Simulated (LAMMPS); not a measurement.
System: a symmetric tilt boundary about [1-10] in Ta (bcc), boundary plane (112) of one grain on (-1-12) of the other.

All values are model results, not measurements: classical force field (static), pair style eam/alloy, file CuTa.eam.alloy (LAMMPS).

Starting crystal:

Ta is modelled in the cubic space group Im-3m (No. 229), the bcc (W type) structure, Pearson symbol cI2. Conventional cell: a = b = c = 3.3025 Å, α = β = γ = 90.00°. Ta on 2a is surrounded by 8 Ta at 2.860 Å and 6 Ta at 3.303 Å. (Neighbours: up to the widest gap in distance over summed covalent radii, below 1.35, at either atom.)

Problem. Predict the excess volume, the disorientation (full cubic symmetry).

Solution. excess volume: 0.01 Å; disorientation (full cubic symmetry): 60.00 °.
